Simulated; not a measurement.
A self-consistent single point of Y₂O₃ (Ia-3, 40 atoms in the cell) with the unnamed code.

Computed with LDA (PW92), PAW files made with PBE (plane waves; the unnamed code).

```
Y2O3
1.0
   -5.22323     5.22323     5.22323
    5.22323    -5.22323     5.22323
    5.22323     5.22323    -5.22323
Y O
16 24
Direct
  0.50000   0.50000   0.50000
  0.50000   0.00000   0.00000
  0.00000   0.00000   0.50000
  0.00000   0.50000   0.00000
  0.25000   0.71650   0.46650
  0.75000   0.78350   0.03350
  0.46650   0.25000   0.71650
  0.03350   0.75000   0.78350
  0.71650   0.46650   0.25000
  0.78350   0.03350   0.75000
  0.75000   0.28350   0.53350
  0.25000   0.21650   0.96650
  0.53350   0.75000   0.28350
  0.96650   0.25000   0.21650
  0.28350   0.53350   0.75000
  0.21650   0.96650   0.25000
  0.53610   0.77370   0.54340
  0.73030   0.99270   0.95660
  0.76970   0.72630   0.26240
  0.96390   0.50730   0.23760
  0.54340   0.53610   0.77370
  0.95660   0.73030   0.99270
  0.26240   0.76970   0.72630
  0.23760   0.96390   0.50730
  0.77370   0.54340   0.53610
  0.99270   0.95660   0.73030
  0.72630   0.26240   0.76970
  0.50730   0.23760   0.96390
  0.46390   0.22630   0.45660
  0.26970   0.00730   0.04340
  0.23030   0.27370   0.73760
  0.03610   0.49270   0.76240
  0.45660   0.46390   0.22630
  0.04340   0.26970   0.00730
  0.73760   0.23030   0.27370
  0.76240   0.03610   0.49270
  0.22630   0.45660   0.46390
  0.00730   0.04340   0.26970
  0.27370   0.73760   0.23030
  0.49270   0.76240   0.03610
```

Reference input (self-consistent single point, DFT, LDA (PW92), plane waves, PAW files made with PBE): basis.ecutwfc = 420 eV; kpoints.mp_grid.grid = 3 3 3; hamiltonian.xc = lda; hamiltonian.pseudopotentials = {kind: paw} (the program's default PAW files); scf.occupations.method = fermi_dirac; scf.occupations.width = 0.1 eV. This run's input differs from it in these lines:

Unnamed-code input:
```diff
@@ -48,2 +48,3 @@
   ecutwfc: 420.0
+  ecutrho_ratio: 2
 kpoints:
```

Log, with long lists cut:

```
SCF iter   1: F=—  HF=-73348.493023 eV  |F-HF|=—  |Δ(HF+E_count)|=         —  Δρ=4.88e-2  dr2=1.69e1  ethr=3.10e-3  ⟨swp⟩=6.0  Hψ=2849  notcnv=0
all-band conjugate gradients solve this SCF's bands
preconditioner: auto → Resta (q_TF=auto, 2.478 Å⁻¹)
SCF iter   2: F=—  HF=-73344.775811 eV  |F-HF|=—  |Δ(HF+E_count)|=    3.72e0  Δρ=2.62e-2  dr2=6.00e0  ethr=3.10e-3  ⟨swp⟩=4.0  Hψ=1650  notcnv=0  defer=111
   [... lines left out ...]
SCF iter   5: F=—  HF=-73343.005252 eV  |F-HF|=—  |Δ(HF+E_count)|=   7.49e-4  Δρ=7.80e-4  dr2=3.78e-3  ethr=2.42e-5  ⟨swp⟩=2.0  Hψ=992  notcnv=0  defer=111
SCF iter   6: F=—  HF=-73343.006796 eV  |F-HF|=—  |Δ(HF+E_count)|=   1.54e-3  Δρ=8.81e-5  dr2=4.97e-5  ethr=1.18e-6  ⟨swp⟩=2.0  Hψ=912  notcnv=0  defer=111
SCF iter   7: F=—  HF=-73343.007784 eV  |F-HF|=—  |Δ(HF+E_count)|=   9.88e-4  Δρ=1.20e-5  dr2=1.21e-6  ethr=1.55e-8  ⟨swp⟩=2.0  Hψ=1048  notcnv=0  defer=111
SCF iter   8: F=-73343.007784 eV  HF=-73343.007784 eV  |F-HF|=6.16e-9  |Δ(HF+E_count)|=   5.34e-7  Δρ=2.71e-6  dr2=6.47e-8  ethr=3.13e-11  ⟨swp⟩=13.0  Hψ=4229  notcnv=0
SCF 1 converged in 8 iterations: F = -73343.007784 eV  dr2 = 6.47e-8
Free energy (F): -73343.007784 eV
Internal energy: -73343.007784 eV  (E = F + TS)
E sigma→0 (E₀):  -73343.007784 eV
Fermi energy:    10.419901 eV
--- Forces (eV/Å), atoms counted from 1 ---
  atom   1  Y     -0.00000000     0.00000000    -0.00000000
  atom   2  Y     -0.00000000     0.00000000     0.00000000
  atom   3  Y     -0.00000000     0.00000000    -0.00000000
  atom   4  Y     -0.00000000     0.00000000     0.00000000
  atom   5  Y     -0.17892334    -0.00000000     0.00000000
   [... 31 lines left out ...]
  atom  37  O      0.05720228     0.44535872     0.14777250
  atom  38  O     -0.05720228     0.44535872    -0.14777250
  atom  39  O      0.05720228    -0.44535872    -0.14777250
  atom  40  O     -0.05720228    -0.44535872     0.14777250
   [... lines left out ...]
       -0.000000       0.000000       0.976984
  P = ⅓ Tr σ = 0.9770 GPa (9.770 kbar)
  The stress holds the Pulay correction, which leaves out the density cutoff's part. Without it, at fixed plane waves, as pw.x and ABINIT print it …
settings of this run that can trade accuracy for cost: basis.ecutrho_ratio < 4. Do not mix this run's numbers with those of runs without the same settings …
```

The run converged in 8 iterations. Against the reference run the free energy goes down by 2.7 meV/atom, the pressure goes from 0.59 to 0.98 GPa, the largest force hardly changes (0.475 to 0.473 eV/Å) and the gap on the mesh hardly changes (4.169 to 4.170 eV). The full log also holds: “WARN basis.ecutrho_ratio = 2 (ecutrho = 840 eV) is below the records' recommended cutoff”.

The starting cell was generated: these elements placed on a structure prototype, without a prior relaxation; it need not be a known phase or ordering of this composition. Its lattice was rescaled by a random factor within 2.5 % of one. The unnamed code's pressure includes its estimate of the finite-basis (Pulay) stress. The density cutoff (840 eV) lies below the one recommended for these files.
